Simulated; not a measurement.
The reference is SiO$_{2}$ (space group P4_2/nmc, No. 137; a = 2.8211 Å, c = 8.6033 Å). Axes: x, y, z lie along a, b, c of the conventional cell.

The change: the cell is stretched by 1.57 % along z with no lateral relaxation, atoms relaxed at fixed cell.

Levels (PAW): PBEsol (420 eV, no SOC); r2SCAN (500 eV, no SOC); HSE06 (420 eV, no SOC).

One geometry, relaxed with PBEsol, under each level:

```tsv
level	band gap	lowest conduction level above the VBM at special points	pressure
PBEsol	5.04 eV	Γ 5.04 eV; Z 5.65 eV; M 7.27 eV; A 7.73 eV	-0.18 GPa
r2SCAN	5.88 eV	Γ 5.88 eV; Z 6.52 eV; M 8.18 eV; A 8.66 eV	-2.81 GPa
HSE06	[?]	[?]	–
```

Task: Give the withheld HSE06 results.

Result: 
- HSE06, band gap: 7.04 eV
- HSE06, lowest conduction level above the VBM at special points: Γ 7.04 eV; Z 7.69 eV; M 9.32 eV

Some levels are single points on a geometry relaxed with another level. The hybrid gap comes from the SCF mesh plus the semilocal run's edge points and a few special points and is an upper bound. Relaxations can't break the symmetry they start with, and stability was not tested. The base is a generated model structure; SiO2 need not exist in this form.
